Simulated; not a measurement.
The parent structure is InP in the zinc blende structure (space group F-43m, No. 216; a = 5.960 Å). Axes: x, y, z lie along the cube axes.

All numbers come from Kohn–Sham DFT with the PBE functional, run with PAW and 420 eV plane waves, no spin-orbit coupling.

Before the change:

| Item | Value |
|---|---|
| Valence-band top at Γ | 0.00, 0.00, 0.00 eV |
| Valley order | Γ 0.44 eV; L along ⟨111⟩ 1.38 eV; X along ⟨100⟩ 1.85 eV |

One thing is altered: tensor shear ε_xy = +1.71 % (engineering shear γ = 0.0342); the atoms relax in the strained cell.

### Question
What happens to the stress, valence-band top at Γ and valley order?

### Answer
The stress (xx, yy, zz, yz, xz, xy; compression positive) is (0.02, 0.02, -0.01, 0.00, 0.00, -1.42) GPa; the valence-band top at Γ (three highest levels, from the VBM) changes from 0.00, 0.00, 0.00 eV to 0.00, -0.12, -0.20 eV; the valley order (the lowest conduction-band minima on the path, energy above the VBM, named in the base's zone) changes from Γ 0.44 eV; L along ⟨111⟩ 1.38 eV; X along ⟨100⟩ 1.85 eV to Γ 0.33 eV; L along [1-1-1] 1.14 eV; L along [111] 1.41 eV; X along [001] 1.62 eV.

The levels and masses belong to the bands next to the band gap. Stability against distortions was not tested.
